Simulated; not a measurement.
Unnamed-code run on CdS (F-43m, 2 atoms in the cell): self-consistent single point.

Level of theory: HSE06, default PAW files made with PBE (plane waves; the unnamed code).

```
CdS
1.0
    0.00000     3.01005     3.01005
    3.01005     0.00000     3.01005
    3.01005     3.01005     0.00000
Cd S
1 1
Direct
  0.00000   0.00000   0.00000
  0.25000   0.25000   0.25000
```

Reference input (self-consistent single point, DFT, HSE06, plane waves, default PAW files made with PBE): basis.ecutwfc = 420 eV; kpoints.mp_grid.grid = 8 8 8; hamiltonian.xc = hse06; hamiltonian.pseudopotentials = {kind: paw} (the program's default PAW files); scf.occupations.method = fixed. This run's input differs from it in these lines:

Unnamed-code input:
```diff
@@ -9,3 +9,3 @@
 basis:
-  ecutwfc: 420.0
+  ecutwfc: 485.0
 kpoints:
```

The program printed (abridged):

```
   [... inner SCF lines left out ...]
SCF 1 stopped early in 2 iterations: F = -9157.810558 eV  dr2 = 3.99e-5
Functional: x = pbe(κ = 0.804, μ = 0.2195149727645171) + 0.25 (exact − pbe) at short range (hse, ω = 0.20786987370883472 Å⁻¹), c = pbe(β = 0.06672455060314922); HSE06 as pw.x's `hse` composes it (authors' and Libxc's form: `xc: wpbeh`)
Exchange kernel: α = 0.2500, screened, ω = 0.2079 Å⁻¹, Wigner–Seitz truncation, v(0) = 1046.9320 eV·Å³, q-mesh 8×8×8, nearest image of the exchange supercell L = 34.05 Å, pair-density grid 18×18×18, without the augmentation charges, whose exchange [...]
SCF 2 stopped early in 6 iterations: F = -9162.160273 eV  dr2 = 1.75e-6
hybrid outer 1: dexx = +8.735e-3 eV, tail = 2.71e-5 eV
Exchange kernel: α = 0.2500, screened, ω = 0.2079 Å⁻¹, Wigner–Seitz truncation, v(0) = 1046.9320 eV·Å³, q-mesh 8×8×8, nearest image of the exchange supercell L = 34.05 Å, pair-density grid 18×18×18, without the augmentation charges, whose exchange [...]
SCF 3 converged in 5 iterations: F = -9162.160322 eV  dr2 = 1.20e-9
hybrid outer 2: dexx = +2.562e-7 eV, tail = 2.40e-8 eV, Δε = 2.07e-3 eV (about 7.36e-5 eV left of the loop's levels)
hybrid SCF converged: 2 outer / 11 inner (+2 warm-up), last move |dexx| = 2.56e-7 eV, tail = 2.40e-8 eV
Stability not checked (fock_operator)
Free energy (F): -9162.160322 eV
Frozen-core exchange: fock
Internal energy: -9162.160322 eV  (E = F + TS)
E sigma→0 (E₀):  -9162.160322 eV
Fermi energy:    5.017039 eV
--- Forces (eV/Å), atoms counted from 1 ---
  atom   1  Cd     0.00000000    -0.00000000     0.00000000
  atom   2  S     -0.00000000     0.00000000    -0.00000000
--- Stress (GPa, compression-positive) ---
       -3.467395       0.000000       0.000000
        0.000000      -3.467395       0.000000
       -0.000000       0.000000      -3.467395
  P = ⅓ Tr σ = -3.4674 GPa (-34.674 kbar)
  The stress holds the Pulay correction. Without it, at fixed plane waves, as pw.x and ABINIT print it: P = -3.5245 GPa
```

The run converged, with 13 iterations in all over 3 SCF loops. Against the reference run the free energy drops by 3.3 meV/atom, the pressure moves little (-3.46 to -3.47 GPa) and the gap on the mesh stays at 1.921 eV.

The starting cell comes from a database of computed structures (which also holds hypothetical and non-ambient phases and stackings), without a prior relaxation at this level. Its lattice was rescaled by a random factor within 2.5 % of one. The unnamed code's pressure includes its estimate of the finite-basis (Pulay) stress.

Cost on one core of a shared machine: roughly 3 min.
